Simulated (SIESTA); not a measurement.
SIESTA run on GeTe (R3m, 2 atoms in the cell): relaxation of cell and atoms.

Method of the run: GGA PBE, numerical atomic orbitals TZP, PseudoDojo PBE standard norm-conserving potentials (rewritten from UPF to PSML) run with SIESTA.

```xyz
2
Lattice="2.0543 1.1860 3.6084 -2.0543 1.1860 3.6084 0.0000 -2.3721 3.6084" Properties=species:S:1:pos:R:3 pbc="T T T"
Ge     0.0000     0.0000    10.7411
Te     0.0000     0.0000     5.7241
```

Reference input (self-consistent single point, DFT, GGA PBE, numerical atomic orbitals TZP, PseudoDojo PBE standard norm-conserving potentials (rewritten from UPF to PSML)): XC.functional = GGA; XC.authors = PBE; potentials = PseudoDojo PBE standard; PAO.BasisSize = TZP; PAO.EnergyShift = 0.01 Ry; MeshCutoff = 350 Ry; kgrid.MonkhorstPack = 10 10 10; OccupationFunction = FD; ElectronicTemperature = 10 K; MaxSCFIterations = 150; SCF.Mixer.Method = Pulay; SCF.Mixer.Weight = 0.2. This run's input differs from it in these lines:

```diff
@@ -41,2 +41,7 @@
 Diag.ParallelOverK           true
+MD.TypeOfRun                 CG
+MD.Steps                     40
+MD.MaxForceTol               0.02 eV/Ang
+MD.VariableCell              true
+MD.MaxStressTol              0.05 GPa
 WriteForces                  true
```

Log, with long lists cut:

```
        iscf     Eharris(eV)        E_KS(eV)     FreeEng(eV)     dDmax    Ef(eV) dHmax(eV)
   scf:    1    -5281.423431    -5279.869739    -5279.869739  1.073316 -2.687003  2.694513
   scf:    2    -5279.998565    -5279.936838    -5279.936838  0.021595 -2.816226  1.871237
   scf:    3    -5280.030131    -5279.993950    -5279.993950  0.040206 -3.196376  0.418909
   scf:    4    -5279.998571    -5279.996893    -5279.996893  0.009170 -3.324774  0.042903
   scf:    5    -5279.996968    -5279.996983    -5279.996983  0.001146 -2.950578  0.049108
   scf:    6    -5279.997039    -5279.997016    -5279.997016  0.000627 -2.957167  0.015012
   scf:    7    -5279.997023    -5279.997020    -5279.997020  0.000522 -2.961089  0.000788
   scf:    8    -5279.997020    -5279.997020    -5279.997020  0.000025 -2.961011  0.000430
SCF Convergence by DM+H criterion
max |DM_out - DM_in|         :     0.0000247239
max |H_out - H_in|      (eV) :     0.0004300307
SCF cycle converged after 8 iterations

Using DM_out to compute the final energy and forces

siesta: E_KS(eV) =            -5279.9970

siesta: E_KS - E_eggbox =     -5279.9970

siesta: Atomic forces (eV/Ang):
     1   -0.000000    0.000002    0.857581
     2    0.000000   -0.000001   -0.860052
   Tot   -0.000000    0.000001   -0.002471
   Max    0.860052
   Res    0.495838    sqrt( Sum f_i^2 / 3N )
   Max    0.860052    constrained

Stress tensor Voigt[x,y,z,yz,xz,xy] (kbar):      -60.92      -60.92      -43.22       -0.00        0.00        0.00
(Free)E + p*V (eV/cell)    -5278.1856
Target enthalpy (eV/cell)    -5279.9970

siesta: Stress tensor (static) (eV/Ang**3):
   [... lines left out ...]
siesta: Pressure (static):         55.01907844  kBar
siesta: Pressure (total):         55.01907844  kBar
No target stress found, assuming hydrostatic MD.TargetPressure.
Target stress (kBar)
outcell: Cell volume (Ang**3)        :     55.3123
        iscf     Eharris(eV)        E_KS(eV)     FreeEng(eV)     dDmax    Ef(eV) dHmax(eV)
siesta: Pressure (static):          0.30486458  kBar
siesta: Pressure (total):          0.30486458  kBar
outcell: Cell volume (Ang**3)        :     55.3123
siesta: FreeEng =     -5280.132738
   [... lines left out ...]
siesta:    -0.000182    0.000000   -0.000000
siesta:     0.000000   -0.000182    0.000000
siesta:    -0.000000    0.000000   -0.000208

siesta: Cell volume =         55.312305 Ang**3

siesta: Pressure (static):
siesta:                Solid            Molecule  Units
siesta:           0.00000207          0.00000423  Ry/Bohr**3
siesta:           0.00019028          0.00038822  eV/Ang**3
siesta:           0.30486458          0.62199169  kBar
```

The run converged. 

Summary of the result:
| Item | Result |
|---|---|
| Free energy E − TS | -5280.1327 eV |
| Top of the valence band (on the code's own zero) | -3.67 eV |
| Gap on the k-point mesh | 0.60 eV |
| Pressure | 0.03 GPa |
| Largest force (vector length) | 0.006 eV/Å |
| Final cell | a = b = c = 4.312 Å, α = β = γ = 58.94° |
| Final volume per atom | 27.66 Å³ |
| Relaxation steps | 18 |

The starting cell comes from a database of computed structures (which also holds hypothetical and non-ambient phases and stackings), without a prior relaxation at this level. Its lattice was rescaled by a random factor within 2.5 % of one. Spin-orbit coupling is off. Values carry the incompleteness of an atom-centred basis.

Cost on one core of a shared machine: roughly 6 min.
